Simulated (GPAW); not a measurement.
A short convergence ladder for YN (Fm-3m, 2 atoms in the cell)

```
CELL_PARAMETERS angstrom
      0.00000     2.42780     2.42780
      2.42780     0.00000     2.42780
      2.42780     2.42780     0.00000
ATOMIC_POSITIONS crystal
  Y  0.00000 0.00000 0.00000
  N  0.50000 0.50000 0.50000
```

Base method: PBE, real-space grid, GPAW PAW datasets PBE (gpaw-data 1.0.1) run with GPAW.

Base settings: mode = fd; h = 0.2 Å; xc = PBE; kpts = 5 5 5; mesh shift (steps) = 0 0 0; occupations.name = fermi-dirac; occupations.width = 0.01 eV; nbands = -4; convergence.forces = 0.001 eV/Å; convergence.bands = -2.

Core times come from one kind of shared machine, to one figure; runs under 30 s give none.

**The force threshold of a relaxation**

On YN (I4mm, 2 atoms in the cell): one atom moved by 0.15 angstrom.

In this ladder: convergence.density = 1e-05 e/electron; optimizer = BFGS.

The mesh stays at the base's, so the ladder's end is converged at best in this setting alone.

Only quantities that move along the ladder and can be compared are tabulated.

| fmax | largest force left (eV/Å) | relaxation steps | core time / last (rough) |
|---|---|---|---|
| 0.2 eV/Å | 0.0233 | 2 | 0.4 |
| 0.1 eV/Å | 0.0233 | 2 | 0.3 |
| 0.05 eV/Å | 0.0233 | 2 | 0.5 |
| 0.03 eV/Å | 0.0233 | 2 | 0.3 |
| 0.02 eV/Å | 0.0134 | 3 | 0.5 |
| 0.01 eV/Å | 0.0061 | 7 | 0.5 |
| 0.005 eV/Å | 0.0023 | 8 | 0.6 |
| 0.002 eV/Å | 0.0007 | 9 | 0.7 |
| 0.001 eV/Å | 0.0007 | 9 | 1 |

Coarsest fmax that holds the largest force left within 0.01 eV/Å of the last step, with all finer ones: 0.01 eV/Å; the step before is off by 0.013 eV/Å.

A small force left doesn't mean that the rock-salt structure is recovered. At fmax = 0.01 eV/Å the atoms stop with Y and N still displaced against each other, and the forces on them (0.0017 and −0.0061 eV/Å along z) don't cancel, as they should. This is noise from the real-space grid, as large as the tightest thresholds here, so those don't by themselves give a more accurate geometry. The first four rows took the same steps, so their differences in time are noise too.

On the base run: the starting cell has typed, rounded lattice constants, without a prior relaxation at this level. Its lattice was rescaled by up to half a per cent.
